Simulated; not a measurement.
Input and output of a self-consistent single point for TiB2 (P6mm, 3 atoms in the cell) (unnamed code).

Method: PBE, norm-conserving files (source: dft) (plane waves; the unnamed code).

```
CELL_PARAMETERS angstrom
      1.50743    -2.61094     0.00000
      1.50743     2.61094     0.00000
      0.00000     0.00000     3.21385
ATOMIC_POSITIONS crystal
  Ti 0.00000 0.00000 0.01556
  B  0.33333 0.66667 0.50000
  B  0.66667 0.33333 0.50000
```

Reference input (self-consistent single point, DFT, PBE, plane waves, default PAW files): basis.ecutwfc = 420 eV; kpoints.mp_grid.grid = 13 13 10; hamiltonian.xc = pbe; hamiltonian.pseudopotentials = {kind: paw} (the program's default PAW files); scf.occupations.method = fermi_dirac; scf.occupations.width = 0.1 eV. This run's input differs from it in these lines:

Unnamed-code input:
```diff
@@ -11,3 +11,3 @@
 basis:
-  ecutwfc: 420.0 eV
+  ecutwfc: 1385.0 eV
 kpoints:
@@ -16,3 +16,3 @@
   xc: pbe
-  pseudopotentials: { kind: paw }
+  pseudopotentials: { kind: nc, source: dft }
 scf:
```

The program printed (abridged):

```
SCF iter   1: F=—  HF=-1784.806602 eV  |F-HF|=—  |Δ(HF+E_count)|=         —  Δρ=1.07e-1  dr2=4.69e0  ethr=3.10e-3  ⟨swp⟩=6.8  Hψ=10726  notcnv=0
all-band conjugate gradients solve this SCF's bands
preconditioner: auto → none
SCF iter   2: F=—  HF=-1783.702191 eV  |F-HF|=—  |Δ(HF+E_count)|=    1.10e0  Δρ=3.39e-2  dr2=4.31e-1  ethr=3.10e-3  ⟨swp⟩=4.6  Hψ=5145  notcnv=0
SCF iter   3: F=—  HF=-1783.588056 eV  |F-HF|=—  |Δ(HF+E_count)|=   1.14e-1  Δρ=7.88e-3  dr2=5.47e-3  ethr=2.39e-3  ⟨swp⟩=2.6  Hψ=2977  notcnv=0
SCF iter   4: F=—  HF=-1783.588331 eV  |F-HF|=—  |Δ(HF+E_count)|=   2.75e-4  Δρ=2.12e-3  dr2=5.07e-4  ethr=3.04e-5  ⟨swp⟩=3.3  Hψ=3990  notcnv=0
SCF iter   5: F=—  HF=-1783.588359 eV  |F-HF|=—  |Δ(HF+E_count)|=   2.72e-5  Δρ=5.48e-4  dr2=3.78e-5  ethr=2.82e-6  ⟨swp⟩=2.7  Hψ=2761  notcnv=0
SCF iter   6: F=—  HF=-1783.588355 eV  |F-HF|=—  |Δ(HF+E_count)|=   3.57e-6  Δρ=9.37e-5  dr2=1.89e-6  ethr=2.10e-7  ⟨swp⟩=2.8  Hψ=2959  notcnv=0
SCF iter   7: F=-1783.588355 eV  HF=-1783.588355 eV  |F-HF|=1.48e-9  |Δ(HF+E_count)|=   3.80e-7  Δρ=1.62e-5  dr2=1.86e-8  ethr=5.56e-10  ⟨swp⟩=12.3  Hψ=11098  notcnv=0
SCF 1 converged in 7 iterations: F = -1783.588355 eV  dr2 = 1.86e-8
Free energy (F): -1783.588355 eV
Internal energy: -1783.575881 eV  (E = F + TS)
E sigma→0 (E₀):  -1783.582118 eV
Entropy (-TS):   -0.012473 eV (-4.158 meV/atom)
Fermi energy:    15.410467 eV
--- Forces (eV/Å), atoms counted from 1 ---
  atom   1  Ti    -0.00000000     0.00000000    -0.75842556
  atom   2  B      0.00000000    -0.00000000     0.37922927
  atom   3  B     -0.00000000     0.00000000     0.37922927
--- Stress (GPa, compression-positive) ---
        4.863930      -0.000000       0.000000
       -0.000000       4.863930       0.000000
        0.000000       0.000000       3.134839
  P = ⅓ Tr σ = 4.2876 GPa (42.876 kbar)
  The stress holds the Pulay correction. Without it, at fixed plane waves, as pw.x and ABINIT print it: P = 4.2784 GPa
```

The run converged in 7 iterations. Against the reference run the pressure moves little (4.31 to 4.29 GPa) and the largest force moves little (0.756 to 0.758 eV/Å).

The starting cell has typed, rounded lattice constants, without a prior relaxation at this level. Its lattice was rescaled by up to half a per cent. One atom was moved a little off its site on purpose. Spin polarisation is off. The unnamed code's pressure includes its estimate of the finite-basis (Pulay) stress.
